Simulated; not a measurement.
Functionals compared on the (100) surface of silicon, 2 pairs of surface atoms bonded, F on every dangling bond (bottom of the slab: built like the top, H on every dangling bond, free), in the program (plane waves, PAW). The structure was relaxed with PBE; the r2SCAN row is a single point on it. Cutoff 420 eV (500 eV for r2SCAN).

Set-up: 48 atoms, 15.3 Å thick at the start with caps and adatoms; mesh 4x4x1; 0.025 eV smearing; dipole correction on; 8 atoms held, the rest relaxed; symmetry of the start imposed; no spin, no spin-orbit, no U. It is one candidate, not shown to be the stable structure of the face. These notes are the PBE run's.

```json
[
 {"functional": "PBE", "gap of the slab on its k-mesh (eV)": "0.91", "highest filled level below the top vacuum level (eV)": "6.54", "rough cost of the single point": "–"},
 {"functional": "r2SCAN", "gap of the slab on its k-mesh (eV)": "1.13", "highest filled level below the top vacuum level (eV)": "6.75", "rough cost of the single point": "around 5 core-minutes (rough)"}
]
```

The program is a quantum-chemistry and plane-wave code.
